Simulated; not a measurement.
The structure below was relaxed with Kohn–Sham DFT with the r2SCAN+rVV10 functional, run with PAW and 500 eV plane waves, no SOC, at pressure −1 GPa.

```xyz
3
Lattice="3.4250 0.0000 0.0000 -1.7125 2.9662 0.0000 0.0000 0.0000 5.9093" Properties=species:S:1:pos:R:3 pbc="T T T"
Ti     0.0000     0.0000     0.0000
S      0.0000     1.9774     1.4040
S      1.7125     0.9887     4.5053
```

**Question.** Find the space group and the Wyckoff positions.

**Answer.** Space group P-3m1 (No. 164); a = b = 3.4250 Å, c = 5.9093 Å, α = β = 90.00°, γ = 120.00°

| atom | site | symmetry | x | y | z |
|---|---|---|---|---|---|
| Ti | 1a | -3m. | 0.0000 | 0.0000 | 0.0000 |
| S | 2d | 3m. | 0.3333 | 0.6667 | 0.2376 |

**Question.** Describe the coordination.

**Answer.** The crystal has 3 atoms in its conventional cell. Cell: a = 3.425 Å, b = 3.425 Å, c = 5.909 Å, α = 90.00°, β = 90.00°, γ = 120.00°. Ti sees 6 S at 2.425 Å (octahedral). S has 3 Ti at 2.425 Å (trigonal pyramidal). (Neighbours: up to the widest gap in distance over summed covalent radii, below 1.35, at either atom; cation-cation and far metal-metal contacts left out.)

Load acts through the strain it causes; cell and atoms are relaxed under it. Stability against distortions was not tested. The final runs are not spin-polarised. The cell was made from TiS$_{2}$ in the CdI2 type structure (space group P-3m1, No. 164; layered, stacked along the Cartesian z axis) by this change: pressure −1 GPa.
